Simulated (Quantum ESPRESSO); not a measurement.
The steps of a band-structure calculation for AlO2 (Pnma, 12 atoms in the cell) with Quantum ESPRESSO.

Method: PBEsol, GBRV 1.5 ultrasoft (PBESOL) pseudopotentials (plane waves; Quantum ESPRESSO).

Step 1 (scf):

```fortran
&CONTROL
  calculation = 'scf'
  prefix = 'alo2'
  outdir = './tmp'
  pseudo_dir = './'
  tprnfor = .true.
  tstress = .true.
/
&SYSTEM
  ibrav = 0
  nat = 12
  ntyp = 2
  ecutwfc = 40
  ecutrho = 200
  occupations = 'smearing'
  smearing = 'methfessel-paxton'
  degauss = 0.0073499
  nbnd = 36
/
&ELECTRONS
  conv_thr = 1.0d-10
/
ATOMIC_SPECIES
Al    26.9815  al_pbesol_v1.uspp.F.UPF
O     15.9990  o_pbesol_v1.2.uspp.F.UPF
ATOMIC_POSITIONS {angstrom}
Al    1.7628859977    0.9046827500    3.2853574995
Al    5.3022230023    2.7140482500    1.8120925005
Al    1.7696685023    2.7140482500    0.7366324995
Al    5.2954404977    0.9046827500    4.3608175005
O     7.0633427227    2.7140482500    1.2664104780
O     0.0017662772    0.9046827500    3.8310395220
O     3.5343207773    0.9046827500    3.8151354780
O     3.5307882228    2.7140482500    1.2823145220
O     1.7679022251    2.7140482500    3.9579150525
O     5.2972067749    0.9046827500    1.1395349475
O     1.7646522749    0.9046827500    1.4091900525
O     5.3004567251    2.7140482500    3.6882599475
K_POINTS {automatic}
3 6 4  0 0 0
CELL_PARAMETERS {angstrom}
   7.0651090000     0.0000000000     0.0000000000
   0.0000000000     3.6187310000     0.0000000000
   0.0000000000     0.0000000000     5.0974500000
```

Step 2 (bands):

```fortran
&CONTROL
  calculation = 'bands'
  prefix = 'alo2'
  outdir = './tmp'
  pseudo_dir = './'
  verbosity = 'high'
/
&SYSTEM
  ibrav = 0
  nat = 12
  ntyp = 2
  ecutwfc = 40
  ecutrho = 200
  occupations = 'smearing'
  smearing = 'methfessel-paxton'
  degauss = 0.0073499
  nbnd = 42
/
&ELECTRONS
  conv_thr = 1.0d-10
  startingwfc = 'random'
  diago_thr_init = 1.0d-6
  diagonalization = 'cg'
/
ATOMIC_SPECIES
Al    26.9815  al_pbesol_v1.uspp.F.UPF
O     15.9990  o_pbesol_v1.2.uspp.F.UPF
ATOMIC_POSITIONS {angstrom}
Al    1.7628859977    0.9046827500    3.2853574995
Al    5.3022230023    2.7140482500    1.8120925005
Al    1.7696685023    2.7140482500    0.7366324995
Al    5.2954404977    0.9046827500    4.3608175005
O     7.0633427227    2.7140482500    1.2664104780
O     0.0017662772    0.9046827500    3.8310395220
O     3.5343207773    0.9046827500    3.8151354780
O     3.5307882228    2.7140482500    1.2823145220
O     1.7679022251    2.7140482500    3.9579150525
O     5.2972067749    0.9046827500    1.1395349475
O     1.7646522749    0.9046827500    1.4091900525
O     5.3004567251    2.7140482500    3.6882599475
K_POINTS {crystal_b}
16
  0.00000000   0.00000000   0.00000000   9  ! G
  0.00000000   0.50000000   0.00000000   6  ! X
  0.00000000   0.50000000   0.50000000   9  ! S
  0.00000000   0.00000000   0.50000000   6  ! Y
  0.00000000   0.00000000   0.00000000   4  ! G
  0.50000000   0.00000000   0.00000000   9  ! Z
  0.50000000   0.50000000   0.00000000   6  ! U
  0.50000000   0.50000000   0.50000000   9  ! R
  0.50000000   0.00000000   0.50000000   6  ! T
  0.50000000   0.00000000   0.00000000   1  ! Z
  0.00000000   0.00000000   0.50000000   4  ! Y
  0.50000000   0.00000000   0.50000000   1  ! T
  0.50000000   0.50000000   0.00000000   4  ! U
  0.00000000   0.50000000   0.00000000   1  ! X
  0.00000000   0.50000000   0.50000000   4  ! S
  0.50000000   0.50000000   0.50000000   1  ! R
CELL_PARAMETERS {angstrom}
   7.0651090000     0.0000000000     0.0000000000
   0.0000000000     3.6187310000     0.0000000000
   0.0000000000     0.0000000000     5.0974500000
```

Step 3 (bands.x):

```fortran
&BANDS
  prefix = 'alo2'
  outdir = './tmp'
  filband = 'bands.dat'
  lsym = .false.
/
```

Output of bands (abridged):

```
     Atomic positions and unit cell read from directory:
     ./tmp/alo2.save/

     Message from routine setup:
     using ibrav=0 with symmetry is DISCOURAGED, use correct ibrav instead
     G-vector sticks info
     --------------------
     sticks:   dense  smooth     PW     G-vecs:    dense   smooth      PW
     Sum        1455    1163    351                41965    30101    4955

     bravais-lattice index     =            0
   [... lines left out ...]
     unit-cell volume          =     879.4775 (a.u.)^3
   [... lines left out ...]

     Smooth grid:    30101 G-vectors     FFT dimensions: (  54,  30,  40)

     The potential is recalculated from file :
     ./tmp/alo2.save/charge-density

     Band Structure Calculation
     CG style diagonalization

     ethr =  1.00E-06,  avg # of iterations = 26.0

     End of band structure calculation

          k = 0.0000 0.0000 0.0000 (  3773 PWs)   bands (ev):

   -14.2564 -13.4734 -13.2422 -12.7781 -12.3263 -11.8634 -11.4696 -11.3865
    -1.7883  -0.7088  -0.6327  -0.3396   0.0909   0.1154   0.4706   0.5760
     0.6653   1.0677   1.7950   1.8073   1.8612   2.1608   2.5479   2.7811
     3.2136   3.5055   3.7996   3.8892   3.9712   4.1157   4.2820   4.4678
     8.5515  11.2106  11.2917  13.7473  14.0055  14.1642  14.2954  14.3413
    14.8377  14.8828

          k = 0.0000 0.1085 0.0000 (  3743 PWs)   bands (ev):

   -14.2396 -13.4640 -13.2314 -12.7782 -12.3204 -11.8642 -11.4912 -11.3989
    -1.7757  -0.7001  -0.6128  -0.3218  -0.1375  -0.0915   0.4628   0.5874
     0.9339   1.2419   1.7837   1.8097   1.8414   2.0619   2.2529   3.0806
     3.2201   3.6040   3.7832   3.8821   3.9411   4.0780   4.2581   4.4084
     8.6387  11.2723  11.3167  13.7588  14.0243  14.1712  14.2829  14.3625
    14.8230  14.9107

   [... 78 blocks of this kind left out ...]
```

Output of bands.x (abridged):

```
     Reading xml data from directory:

     ./tmp/alo2.save/

     G-vector sticks info
     --------------------
     sticks:   dense  smooth     PW     G-vecs:    dense   smooth      PW
     Sum        1455    1163    351                41965    30101    4955

     Reading collected, re-writing distributed wavefunctions
     high-symmetry point:  0.0000 0.0000 0.0000   x coordinate   0.0000
     high-symmetry point:  0.0000 0.9762 0.0000   x coordinate   0.9762
     high-symmetry point:  0.0000 0.9762 0.6930   x coordinate   1.6692
     high-symmetry point:  0.0000 0.0000 0.6930   x coordinate   2.6454
     high-symmetry point:  0.0000 0.0000 0.0000   x coordinate   3.3384
     high-symmetry point:  0.5000 0.0000 0.0000   x coordinate   3.8384
   [... 5 lines left out ...]
     high-symmetry point:  0.5000 0.0000 0.6930   x coordinate   7.6768
     high-symmetry point:  0.5000 0.9762 0.0000   x coordinate   7.6768
     high-symmetry point:  0.0000 0.9762 0.0000   x coordinate   8.1768
     high-symmetry point:  0.0000 0.9762 0.6930   x coordinate   8.1768
     high-symmetry point:  0.5000 0.9762 0.6930   x coordinate   8.6768

     Plottable bands (eV) written to file bands.dat.gnu
     Bands written to file bands.dat

   JOB DONE.
```

The starting cell comes from a database of computed structures (which also holds hypothetical and non-ambient phases and stackings), without a prior relaxation at this level. Its lattice was rescaled by a random factor within 2.5 % of one. The run is not spin-polarized, although the O 2p bands are left partly empty and such holes can carry magnetic moments. In this non-magnetic state there is no clean gap (levels at the Fermi energy touch, overlap or are partly filled at this smearing), which alone does not show that the compound is a metal.
